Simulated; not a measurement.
The parent structure is MoS$_{2}$ in the 3R-MoS2 type structure (space group R3m, No. 160; a = 3.153 Å, c = 17.991 Å (hexagonal axes)).

The change: the layers are restacked (two layers a cell, second turned by 180° and shifted by (a₁+a₂)/3, start P6_3/mmc; shifts [u, v] are in units of the layer's in-plane vectors (at 120° in hexagonal layers), while a₁, a₂ are such vectors taken at 60°) and relaxed. This is a hypothetical stacking, not the natural 2H one of the same space group: sulfur atoms of neighbouring layers face each other directly across the gap, and it lies higher in energy than the 3R parent.

Levels (PAW): PBE-D3(BJ) (420 eV, spin-orbit coupling left out); PBE+SOC (420 eV, with spin-orbit coupling).

The geometry is relaxed with PBE-D3(BJ).

| Property | Value |
|---|---|
| PBE-D3(BJ) smallest direct gap | 1.79 eV |
| PBE-D3(BJ) valence-band top at Γ | 0.00, -0.97, -1.48 eV |
| PBE-D3(BJ) band gap | 1.19 eV |
| PBE-D3(BJ) gap character | indirect, Γ → K–Γ (47 % along) |

How does going to PBE+SOC change the smallest direct gap, valence-band top at Γ, band gap and gap character?

The smallest direct gap drops by 0.08 eV to 1.71 eV; the valence-band top at Γ (three highest Kramers pairs, from the VBM) goes from 0.00, -0.97, -1.48 eV to 0.00, -0.96, -1.48 eV; the band gap stays essentially unchanged (1.19 eV against 1.18 eV); the gap character (in this cell's own zone, which can be folded) remains indirect, Γ → K–Γ (47 % along).

The other levels were not relaxed again; they use the same geometry. The spin-orbit shifts are approximate. Each relaxation kept the symmetry of its starting cell; stability was not tested. Labels are those of the standard path for the cell's own space group.
